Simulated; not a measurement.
Start from TaC in the rock salt structure (space group Fm-3m, No. 225; a = 4.476 Å). Axes: x, y, z lie along the cube axes.

Calculations: Kohn–Sham DFT with the PBE functional, run with PAW and 420 eV plane waves, no spin-orbit coupling.

Before the change:

| Quantity | Value |
|---|---|
| Shortest interatomic distance | 2.238 Å |

Perturbation: a free-standing slab of 3 layers (6 atoms, 2 a layer) is cut normal to the z axis, with 15 Å of vacuum and the in-plane cell held at bulk.

**Question.** What happens to the excess energy per area of both faces?

**Answer.** The excess energy per area of both faces (slab less bulk energy over the cell's area: twice a surface energy) amounts to 3.1 J/m² (uncertain by up to 0.10 J/m²).

**Question.** Predict the new shortest interatomic distance.

**Answer.** The shortest interatomic distance falls by 0.152 Å (2.238 Å → 2.086 Å).

**Question.** Predict the new change of the spacing d12 from its bulk value of 2.238 Å.

**Answer.** The change of the spacing d12 from its bulk value of 2.238 Å comes out as -1.4 %.

The excess energy carries the mismatch between the slab's and the bulk's meshes. Stability against distortions was not tested. All final runs are without spin polarisation. An odd electron count without spin: TaC.
